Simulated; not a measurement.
All values below come from PBE (plane waves to 420 eV, PAW).

Plane-averaged electrostatic potential energy along the normal, in eV from the Fermi level, for NH2 on the 1x1 (111) surface of fcc Ir, one in a 2x2 cell, started at the site 'hollow Ir-Ir-Ir over Ir at depth 2.2 Å':

```json
[
 {"z (Å)": "5.49", "V (eV)": "5.51"},
 {"z (Å)": "5.78", "V (eV)": "5.51"},
 {"z (Å)": "6.07", "V (eV)": "5.51"},
 {"z (Å)": "6.36", "V (eV)": "5.50"},
 {"z (Å)": "6.64", "V (eV)": "5.49"},
 {"z (Å)": "6.93", "V (eV)": "5.47"},
 {"z (Å)": "7.22", "V (eV)": "5.42"},
 {"z (Å)": "7.51", "V (eV)": "5.31"},
 {"z (Å)": "7.80", "V (eV)": "5.06"},
 {"z (Å)": "8.09", "V (eV)": "4.52"},
 {"z (Å)": "8.38", "V (eV)": "3.32"},
 {"z (Å)": "8.67", "V (eV)": "0.62"},
 {"z (Å)": "8.96", "V (eV)": "-6.08"},
 {"z (Å)": "9.24", "V (eV)": "-15.71"},
 {"z (Å)": "9.53", "V (eV)": "-22.66"},
 {"z (Å)": "9.82", "V (eV)": "-23.38"},
 {"z (Å)": "10.11", "V (eV)": "-17.56"},
 {"z (Å)": "10.40", "V (eV)": "-8.45"},
 {"z (Å)": "10.69", "V (eV)": "-2.33"},
 {"z (Å)": "10.98", "V (eV)": "-3.37"},
 {"z (Å)": "11.27", "V (eV)": "-11.05"},
 {"z (Å)": "11.56", "V (eV)": "-19.84"},
 {"z (Å)": "11.84", "V (eV)": "-24.31"},
 {"z (Å)": "12.13", "V (eV)": "-22.10"},
 {"z (Å)": "12.42", "V (eV)": "-14.39"},
 {"z (Å)": "12.71", "V (eV)": "-5.50"},
 {"z (Å)": "13.00", "V (eV)": "-1.90"},
 {"z (Å)": "13.29", "V (eV)": "-5.32"},
 {"z (Å)": "13.58", "V (eV)": "-14.13"},
 {"z (Å)": "13.87", "V (eV)": "-21.92"},
 {"z (Å)": "14.16", "V (eV)": "-24.30"},
 {"z (Å)": "14.44", "V (eV)": "-19.99"},
 {"z (Å)": "14.73", "V (eV)": "-11.27"},
 {"z (Å)": "15.02", "V (eV)": "-3.50"},
 {"z (Å)": "15.31", "V (eV)": "-2.25"},
 {"z (Å)": "15.60", "V (eV)": "-7.93"},
 {"z (Å)": "15.89", "V (eV)": "-16.89"},
 {"z (Å)": "16.18", "V (eV)": "-23.01"},
 {"z (Å)": "16.47", "V (eV)": "-22.85"},
 {"z (Å)": "16.76", "V (eV)": "-16.40"},
 {"z (Å)": "17.04", "V (eV)": "-7.02"},
 {"z (Å)": "17.33", "V (eV)": "-0.09"},
 {"z (Å)": "17.62", "V (eV)": "2.61"},
 {"z (Å)": "17.91", "V (eV)": "2.70"},
 {"z (Å)": "18.20", "V (eV)": "1.52"},
 {"z (Å)": "18.49", "V (eV)": "0.78"},
 {"z (Å)": "18.78", "V (eV)": "0.66"},
 {"z (Å)": "19.07", "V (eV)": "2.36"},
 {"z (Å)": "19.36", "V (eV)": "3.63"},
 {"z (Å)": "19.64", "V (eV)": "3.97"},
 {"z (Å)": "19.93", "V (eV)": "4.10"},
 {"z (Å)": "20.22", "V (eV)": "4.15"},
 {"z (Å)": "20.51", "V (eV)": "4.17"},
 {"z (Å)": "20.80", "V (eV)": "4.18"},
 {"z (Å)": "21.09", "V (eV)": "4.18"},
 {"z (Å)": "21.38", "V (eV)": "4.18"},
 {"z (Å)": "21.67", "V (eV)": "4.18"},
 {"z (Å)": "21.96", "V (eV)": "4.18"},
 {"z (Å)": "22.24", "V (eV)": "4.18"},
 {"z (Å)": "22.53", "V (eV)": "4.18"},
 {"z (Å)": "22.82", "V (eV)": "4.18"},
 {"z (Å)": "23.11", "V (eV)": "4.18"}
]
```

Model: 19-atom slab, 6.6 Å thick at the start under the adsorbate (thin: gaps and levels are the slab's own), 6x6x1 mesh, Fermi-Dirac 0.1 eV, dipole correction, 8 atoms held, the rest relaxed; held to the start's symmetry, so lower structures may exist; no spin, no spin-orbit, no U, no dispersion correction. In relaxing, NH2 left the hollow and ended atop one Ir atom (N–Ir 1.97 Å), the site that the potential belongs to. In PBE it is, or lies within 0.03 eV of, the lowest of the starts that converged.

Task: The surface cell has an area of 25.95 Å². What dipole along the normal does the step between the two vacuum levels imply?

Result: the top vacuum level lies 1.32 eV below the bottom one; p = −ε₀ A ΔV (ε₀ = 0.005526 e/(V·Å)) gives 0.19 e·Å a cell.
